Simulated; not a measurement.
Abridged output:

```
Relaxation: its limit of steps is 50 (relax.max_steps)
Pseudopotential: B, paw, valence charge 3
Pseudopotential: N, paw, valence charge 5
Crystal: 2 atoms, lattice volume = 12.084 Å³
Basis set: ecut = 420 eV, 259 PW (Γ), exchange–correlation on 36×36×36 points (8 copies of the dense FFT grid, shifted against one another)
Bands: 8, of which v1, the nominal top of the filled ones, is band 4 counted from 1 (3 counted from 0)
Symmetry: 8 space group operations
k-points: 349 of 4096 (time reversal used)
Functional: x = pbe(κ = 0.804, μ = 0.2195149727645171), c = pbe(β = 0.06672455060314922)
SCF iter   1: F=—  HF=-542.269291 eV  |F-HF|=—  |Δ(HF+E_count)|=         —  Δρ=1.72e-3  dr2=2.05e-4  ethr=1.77e-3  ⟨swp⟩=4.3  Hψ=17716  notcnv=0
SCF iter   2: F=—  HF=-542.269381 eV  |F-HF|=—  |Δ(HF+E_count)|=   8.96e-5  Δρ=8.70e-4  dr2=2.70e-5  ethr=2.56e-6  ⟨swp⟩=2.2  Hψ=6923  notcnv=0
SCF 1 converged in 6 iterations: F = -542.269431 eV  dr2 = 8.50e-11
relax step   1: F+E_penalty+E_count = -542.26943132 eV  Δ(F+E_penalty+E_count) = +0.000e0 eV  max|allowed force component| = 2.498e-16 eV/Å  Δτ_max = 0.0000 Å  (6 SCF iters, accepted)
SCF converged after 6 iterations
Free energy (F): -542.269431 eV
Internal energy: -542.269431 eV  (E = F + TS)
E sigma→0 (E₀):  -542.269431 eV
Fermi energy:    13.040196 eV
--- Forces (eV/Å), atoms counted from 1 ---
  atom   1  B      0.00000000     0.00000000     0.00000000
  atom   2  N     -0.00000000     0.00000000     0.00000000
--- Stress (GPa, compression-positive) ---
       -2.331665       0.000000       0.000000
        0.000000      -2.331665       0.000000
       -0.000000       0.000000     -11.471358
  P = ⅓ Tr σ = -5.3782 GPa (-53.782 kbar)
--- Relaxed structure (1 steps of the walk, 1 accepted, 0 SCFs on fresh bases) ---
  atoms:
    - { symbol: B, position: [0.0, 0.0, 0.0] }
    - { symbol: N, position: [0.25, 0.25, 0.25] }
```

What was computed, and what are the main results?

BN, 2 atoms in the cell, with PBE/PAW, no spin-orbit coupling. The last SCF converged to F = -542.269431 eV, or -271.1347 eV per atom, at a pressure of -5.38 GPa. The total energy compares only with runs of the same code, potentials and settings.

The cells carry an imposed strain or load. No phonon test of stability was made. The cell was made from BN in the zinc blende structure (space group F-43m, No. 216) by this change: uniaxial strain ε_zz = +1.50 %.

Keys are those of the program.
